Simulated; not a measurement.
zinc blende HgSe, (110) cell, on its own PBE lattice.

```
CELL_PARAMETERS angstrom
      4.42790     0.00000     0.00000
      0.00000     6.25722     0.00000
      0.00000     0.00000     4.42790
ATOMIC_POSITIONS crystal
  Hg 0.00000 0.00000 0.00000
  Se 0.50000 0.25000 0.00000
  Hg 0.50000 0.50000 0.50000
  Se 0.00000 0.75000 0.50000
```

Methods: PBE (plane waves to 420 eV, PAW); PBE with spin-orbit coupling (plane waves to 420 eV, PAW); HSE06 (plane waves to 420 eV, PAW). Geometries and values that name no level are of the first. Values not marked SOC have no spin–orbit coupling. Its k-point mesh 7×5×7, Fermi–Dirac width 0.01 eV. HSE06 ran on meshes of its own (5×3×5); its edges and gaps are taken over the mesh and over extra points off it, mostly where PBE has its edges.

All levels ran on one geometry.

```
level     mesh    gap (eV)  valence edge over the mean potential (eV)  conduction edge (eV)
-------  -----  ----------  -----------------------------------------  --------------------
PBE      7×5×7  under 0.05                                          –                     –
HSE06    5×3×5  (withheld)                                          –                     –
PBE+SOC  7×5×7  under 0.05                                          –                     –
```

What belongs in the gaps?


- HSE06, gap (eV): under 0.05
